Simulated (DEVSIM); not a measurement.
System: Co/SiO2/n-InP capacitor, at 300 K.

```csv
layer (left to right),material,thickness (nm),Nd (cm⁻³)
1,SiO2,31.0,-
2,InP,1400,2.1e17
```

Metal gate on the left, work function 5 eV. Fixed charge at the semiconductor interface -7.7e10 cm⁻² (in units of +e); no interface traps.

This is a model device: material constants are rounded textbook-type values typed into the input, and sizes, dopings and lifetimes were drawn at random. Values at 300 K.

```tsv
parameter	SiO2	InP
gap (eV)	9	1.344
affinity (eV)	0.9	4.38
permittivity	3.9	12.5
Nc (cm⁻³)	-	5.7e17
Nv (cm⁻³)	-	1.1e19
```

Model (solved in DEVSIM): 1D Poisson equation in equilibrium, Boltzmann statistics, complete ionisation; no quantum confinement or tunnelling. Metal contacts follow the ideal Schottky-Mott rule: no Fermi-level pinning, no interface dipoles.

The substrate doping was swept, all else fixed.

```json
[
 {"substrate doping (cm^-3)": "1e16", "minimum of the low-frequency capacitance (μF/cm²)": "0.0250", "flat-band voltage (V)": "0.63"},
 {"substrate doping (cm^-3)": "2.1e16", "minimum of the low-frequency capacitance (μF/cm²)": "0.0325", "flat-band voltage (V)": "0.65"},
 {"substrate doping (cm^-3)": "4.2e16", "minimum of the low-frequency capacitance (μF/cm²)": "0.0402", "flat-band voltage (V)": "0.66"},
 {"substrate doping (cm^-3)": "1e17", "minimum of the low-frequency capacitance (μF/cm²)": "0.0513", "flat-band voltage (V)": "0.69"},
 {"substrate doping (cm^-3)": "2.1e17", "minimum of the low-frequency capacitance (μF/cm²)": "0.0609", "flat-band voltage (V)": "0.70"}
]
```

From the first row to the last the minimum of the low-frequency capacitance goes from 0.0250 to 0.0609. From the first row to the last the flat-band voltage goes from 0.63 to 0.70.
